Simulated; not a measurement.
# GaCuSe2 with two functionals, Cu → Pb

The reference is GaCuSe2 in the chalcopyrite structure (space group I-42d, No. 122; a = 5.6720 Å, c = 11.2632 Å).

(Cell as relaxed with PBE.)

Levels (PAW, earlier PAW set): PBE (420 eV, spin-orbit coupling left out); r2SCAN (500 eV, without spin-orbit coupling).

Each level relaxes its own structure.

```csv
base,PBE,r2SCAN
volume per atom,22.65 Å³,21.81 Å³
lattice parameter a,5.672 Å,5.608 Å
band gap,zero,0.57 eV
```

Modification: Pb takes the place of Cu on all its sites, then cell and atoms are relaxed.

```tsv
quantity	PBE	r2SCAN
lattice parameter a	7.079 Å	7.085 Å
c/a ratio	1.391	1.294
```

PBE's lattice parameter a lies 0.006 Å below r2SCAN's (0.1 %); PBE's c/a ratio lies 0.097 above r2SCAN's. The two levels thus end in clearly different cell shapes. Neither level is exact; r2SCAN is the comparison here, not a measurement.

Stability against distortions was not tested. As relaxed here, GaPbSe2 is a hypothetical phase, not in the database extracts checked. All final runs are without spin polarisation. GaPbSe2 keeps the parent's space group I-42d at both levels, but its cell is much flatter along c relative to a. The zero or small gap of GaCuSe2 can change with the level of theory.
